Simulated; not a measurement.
Consider Li2Se in the anti-fluorite structure (space group Fm-3m, No. 225).

```
CELL_PARAMETERS angstrom
      0.00000     3.00315     3.00315
      3.00315     0.00000     3.00315
      3.00315     3.00315     0.00000
ATOMIC_POSITIONS crystal
  Li 0.25000 0.25000 0.25000
  Li 0.75000 0.75000 0.75000
  Se 0.00000 0.00000 0.00000
```

Cartesian axes are those of the cell as printed.

All numbers come from DFT with PBE, PAW potentials and a 420 eV plane-wave cutoff, no spin-orbit coupling.

Strains are applied to the cell and any free atomic positions relax.

One change was made to it. Results:

```csv
quantity,base,after
electron mass,"0.63 mₑ along k, 0.32 mₑ across (at X)","0.62 mₑ along k, 0.33 mₑ across (at X)"
energy relative to the base (free energy F),0 meV/atom,+3.3 meV/atom
shortest interatomic distance,2.601 Å,2.627 Å
```

Task: Name the change that was made.
A. uniaxial strain ε_zz = +0.50 %
B. uniaxial strain ε_zz = +1.50 %
C. uniaxial strain ε_zz = +3.00 %
D. uniaxial strain ε_zz = −3.00 %
E. uniaxial strain ε_zz = −2.00 %

Result: C, uniaxial strain ε_zz = +3.00 %. For comparison, the electron mass in the other runs: uniaxial strain ε_zz = +1.50 % gives 0.62 mₑ along k, 0.32 mₑ across (at X); uniaxial strain ε_zz = +0.50 % gives 0.63 mₑ along k, 0.32 mₑ across (at X); uniaxial strain ε_zz = −2.00 % gives 0.60 mₑ along k, 0.32 mₑ across (at X); uniaxial strain ε_zz = −3.00 % gives 0.59 mₑ along k, 0.32 mₑ across (at X).

The levels and masses belong to the bands next to the band gap. Effective masses come from finite differences of ±0.01 Å⁻¹. Along k means along the line from Γ to the band edge. Stability against distortions was not tested.
